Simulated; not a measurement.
rock salt CaO, (001) cell, strained to LuN (held in plane at the lattice of LuN): strain -1.44 and -1.44 % in plane, +0.84 % along the normal after relaxing.

```
CELL_PARAMETERS angstrom
      3.36711     0.00000     0.00000
      0.00000     3.36711     0.00000
      0.00000     0.00000     4.87180
ATOMIC_POSITIONS crystal
  Ca 0.00000 0.00000 0.00000
  O  0.50000 0.50000 0.00000
  Ca 0.50000 0.50000 0.50000
  O  0.00000 0.00000 0.50000
```

Levels used, each named beside its values: PBE (plane waves to 420 eV, PAW); r2SCAN (plane waves to 500 eV, PAW); HSE06 (plane waves to 420 eV, PAW). Geometries and values that name no level are of the first. Scalar-relativistic, without spin–orbit coupling; PBE gaps are too small against experiment. Its k-point mesh 9×9×6, Fermi–Dirac width 0.01 eV. HSE06 ran on meshes of its own (6×6×4); its edges and gaps are taken over the mesh and over extra points off it, mostly where PBE has its edges.

All levels ran on one geometry.

```
level    mesh  gap (eV)  valence edge over the mean potential (eV)  conduction edge (eV)
------  -----  --------  -----------------------------------------  --------------------
PBE     9×9×6      3.61                                       3.94                  7.55
r2SCAN  9×9×6      4.16                                       3.59                  7.75
HSE06   6×6×4       ___                                        ___                   ___
```

Q: Fill in the missing entries.

A: 
- HSE06, gap (eV): 5.28
- HSE06, valence edge over the mean potential (eV): 2.86
- HSE06, conduction edge (eV): 8.14
